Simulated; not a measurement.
Consider Cu vacancy in Cu3Au (Pm-3m), neutral cell. These are PBE, PAW (plane waves to 420 eV) values and carry that method's errors.

Cell of 32 host sites held at the relaxed PBE lattice; a 2×2×2 k-point mesh shifted by half a step; Fermi-Dirac width 0.10 eV, spin-restricted; finite-size errors left in. Energies are static. Spin-orbit coupling is left out. Forms of the defect that were not tried may lie lower.

Barriers: single points on a 4×4×4 k-point mesh shifted by half a step at the bands' geometries (they differ from the bands' own by up to 0.27 eV, and are uncertain by about as much).

Relaxed starting cell (atoms counted from 1):

```
CELL_PARAMETERS angstrom
      7.56256     0.00000     0.00000
      0.00000     7.56256     0.00000
      0.00000     0.00000     7.56256
ATOMIC_POSITIONS crystal
  Cu 0.00056 0.25021 0.75217
  Cu 0.00006 0.75017 0.25211
  Cu 0.00021 0.75027 0.75208
  Cu 0.50031 0.25023 0.25214
  Cu 0.49979 0.25027 0.75214
  Cu 0.50057 0.75021 0.25209
  Cu 0.50008 0.75022 0.75214
  Cu 0.25217 0.99743 0.25211
  Cu 0.24675 0.99893 0.75214
  Cu 0.25195 0.50297 0.25214
  Cu 0.24675 0.50166 0.75215
  Cu 0.74847 0.99825 0.25217
  Cu 0.75371 0.99864 0.75215
  Cu 0.74854 0.50208 0.25218
  Cu 0.75366 0.50186 0.75214
  Cu 0.25197 0.25031 0.00004
  Cu 0.25218 0.25033 0.50435
  Cu 0.24673 0.75025 0.00067
  Cu 0.24681 0.75025 0.50355
  Cu 0.74835 0.25018 0.99900
  Cu 0.74836 0.25019 0.50533
  Cu 0.75370 0.75022 0.00089
  Cu 0.75372 0.75024 0.50330
  Au 0.00015 0.00793 0.00993
  Au 0.00033 0.00793 0.49447
  Au 0.00014 0.49252 0.00980
  Au 0.00023 0.49257 0.49453
  Au 0.50021 0.00011 0.00196
  Au 0.50026 0.00006 0.50225
  Au 0.50023 0.50035 0.00204
  Au 0.50027 0.50043 0.50220
```

End state 1 differs by these moves (Å; atoms that move under 0.08 Å are left out):

| atom | element | Δx | Δy | Δz |
|---|---|---|---|---|
| 14 | Cu | 1.92 | -1.92 | 0.00 |
| 24 | Au | 0.00 | -0.06 | -0.06 |
| 25 | Au | 0.00 | -0.06 | 0.06 |
| 27 | Au | -0.06 | 0.06 | 0.00 |
| 30 | Au | 0.06 | 0.00 | 0.06 |
| 31 | Au | 0.06 | 0.00 | -0.06 |

Question: What is the computed forward and backward barriers to end state 1 (PBE, PAW)?

Answer: forward 0.69 eV, backward 0.69 eV; at the saddle point atom 14 has neighbours 2 Au at 2.58; 2 Cu at 2.47, 2 Cu at 2.54 Å. The program found a first-order saddle point.

End state 2 differs by these moves (Å; atoms that move under 0.08 Å are left out):

| atom | element | Δx | Δy | Δz |
|---|---|---|---|---|
| 3 | Cu | 0.00 | 0.07 | 0.07 |
| 24 | Au | 0.00 | 1.67 | 1.67 |
| 25 | Au | 0.00 | -0.11 | 0.12 |
| 26 | Au | 0.00 | 0.12 | -0.11 |
| 27 | Au | 0.00 | 0.09 | 0.09 |

Question: What is the computed forward and backward barriers to end state 2 (PBE, PAW)?

Answer: forward 1.03 eV, backward 0.41 eV; at the saddle point atom 24 has neighbours 2 Au at 2.88; 4 Cu at 2.52, 2 Cu at 2.97 Å. The program found a first-order saddle point.
